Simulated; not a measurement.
## Response to strain in InAs

Base system: InAs in the zinc blende structure (space group F-43m, No. 216).

```yaml
crystal:
  lattice:
    - [0.00000, 3.09334, 3.09334]
    - [3.09334, 0.00000, 3.09334]
    - [3.09334, 3.09334, 0.00000]
  atoms:
    - { symbol: As, position: [0.25000, 0.25000, 0.25000] }
    - { symbol: In, position: [0.00000, 0.00000, 0.00000] }
```

Cartesian axes are those of the cell as printed.

Strains are applied to the cell and any free atomic positions relax; under biaxial strain the out-of-plane vector relaxes too.

Method: PBE, no spin-orbit coupling.

Candidates:
(a) uniaxial strain ε_zz = +2.94 %
(b) biaxial strain −4.91 %, plane normal [001], relaxed out of plane
(c) biaxial strain −2.84 %, plane normal [110], relaxed out of plane
(d) strain tensor (xx, yy, zz, yz, xz, xy) = (−1.34, −1.48, +2.19, −0.43, −2.10, +1.98) %

Notes on the quantities. energy relative to the base: free energy F.

Problem. Order them by energy relative to the base, lowest first.

Solution. (a) uniaxial strain ε_zz = +2.94 % (+5.5 meV/atom), (d) strain tensor (xx, yy, zz, yz, xz, xy) = (−1.34, −1.48, +2.19, −0.43, −2.10, +1.98) % (+14 meV/atom), (c) biaxial strain −2.84 %, plane normal [110], relaxed out of plane (+15 meV/atom), (b) biaxial strain −4.91 %, plane normal [001], relaxed out of plane (+34 meV/atom)

Stability against distortions was not tested. All final runs are without spin polarisation.
